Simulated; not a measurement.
PbI$_{2}$ (R-3m), PBEsol+D3BJ with spin-orbit coupling, rigid bands: N_c = 6.98e18 cm⁻³ at 300 K and an electron conductivity mass of 2.02 mₑ along z (a = (2.21, 1.28, 6.83) Å; b = (-2.21, 1.28, 6.83) Å; c = (0.00, -2.56, 6.83) Å).

### Question
For 1e16 electrons per cm³ at 300 K, place the Fermi level, estimate the Seebeck coefficient of a parabolic band with constant τ, and give mobility and conductivity for τ = 10 fs.

### Answer
The level lies k_BT ln(N_c/n) = 0.169 eV below the conduction-band minimum. S ≈ −(k_B/e)[ln(N_c/n) + 5/2] = -780 μV/K, against -772 μV/K from the full bands (mean over directions). μ = eτ/m = 8.71 cm²/(V·s) and σ = neμ = 0.0140 S/cm. τ is assumed, not computed.

Band transport and this doping are assumed; polarons and phonon drag are left out. Geometry: cell and atoms relaxed with PBEsol+D3(BJ).

Formula and space group known from diffraction (Crystallography Open Database), not checked to be the room-temperature form: PbI2 (R-3m). PBEsol with a dispersion correction tends to overbind, so the cell can be several per cent short, in bad cases over ten, which usually narrows a gap: PbI2 (R-3m).
